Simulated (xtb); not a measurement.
xtb 6.7.1, GFN2-xTB: Ni(k2OAc)(nacnac)(tmeda), charge 0, multiplicity 3, 54 atoms. The geometry is a generated start, not checked to be a minimum at this level.

```yaml
run_flags: --grad
method: GFN2-xTB
"--acc": 1 (default)
"--etemp (K)": 300 (default)
basis_functions: 126
valence_electrons: 134
```

Charge 0 and multiplicity 3 are set for this test and not shown to be the ground state. GFN-xTB has no spin term: --uhf 2 sets the occupations alone.

One run each on 1 thread. Values of broydamp tried: 0.02, 0.05, 0.1, 0.2, 0.4 (default), 0.6, 0.8, 1.

Problem. How does the count of SCC iterations change with broydamp, and where is it least?

Solution. Fewest SCC iterations, within one of each other: 0.4 (default) with 17, 0.6 with 17. The count rises to 29 at 0.02. All converge to one solution.

| broydamp | SCC iterations | end |
|---|---|---|
| 0.02 | 29 | same solution |
| 0.05 | 26 | same solution |
| 0.1 | 23 | same solution |
| 0.2 | 19 | same solution |
| 0.4 (default) | 17 | same solution |
| 0.6 | 17 | same solution |
| 0.8 | 19 | same solution |
| 1 | 25 | same solution |
